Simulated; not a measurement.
wurtzite ZnS, (10-10) cell, strained to AlAs (ZnS held in this type, which need not be the stable form; held in plane at the lattice of AlAs): strain +5.12 and +5.35 % in plane, -3.57 % along the normal after relaxing.

```xyz
8
Lattice="4.0421 0.0000 0.0000 0.0000 6.6429 0.0000 0.0000 0.0000 6.4218" Properties=species:S:1:pos:R:3 pbc="T T T"
Zn     0.0000     0.0211    -0.0033
S      0.0000     2.4767     0.0678
Zn     2.0210     3.3425     1.0736
S      2.0210     5.7981     1.0025
Zn     2.0210     0.0211     3.2076
S      2.0210     2.4767     3.2787
Zn     0.0000     3.3425     4.2845
S      0.0000     5.7981     4.2134
```

Methods: PBE (plane waves to 420 eV, PAW); r2SCAN (plane waves to 500 eV, PAW); PBE with spin-orbit coupling (plane waves to 420 eV, PAW); HSE06 (plane waves to 420 eV, PAW); HSE06 with spin-orbit coupling (plane waves to 420 eV, PAW). Geometries and values that name no level are of the first. Values not marked SOC have no spin–orbit coupling; PBE gaps are too small against experiment. Its k-point mesh 8×5×5, Fermi–Dirac width 0.01 eV. HSE06 ran on meshes of its own (5×3×3, 4×3×3); its edges and gaps are taken over the mesh and over extra points off it, mostly where PBE has its edges.

All levels ran on one geometry.

| level | mesh | gap (eV) | valence edge over the mean potential (eV) | conduction edge (eV) |
|---|---|---|---|---|
| PBE | 8×5×5 | 1.48 | 1.82 | 3.30 |
| r2SCAN | 8×5×5 | 2.00 | 1.55 | 3.55 |
| HSE06 | 5×3×3 | … | … | … |
| PBE+SOC | 8×5×5 | 1.48 | 1.82 | 3.29 |
| HSE06+SOC | 4×3×3 | … | … | … |

### Question
What belongs in the gaps?

### Answer

- HSE06, gap (eV): 2.64
- HSE06, valence edge over the mean potential (eV): 1.12
- HSE06, conduction edge (eV): 3.76
- HSE06+SOC, gap (eV): 2.63
- HSE06+SOC, valence edge over the mean potential (eV): 1.13
- HSE06+SOC, conduction edge (eV): 3.76
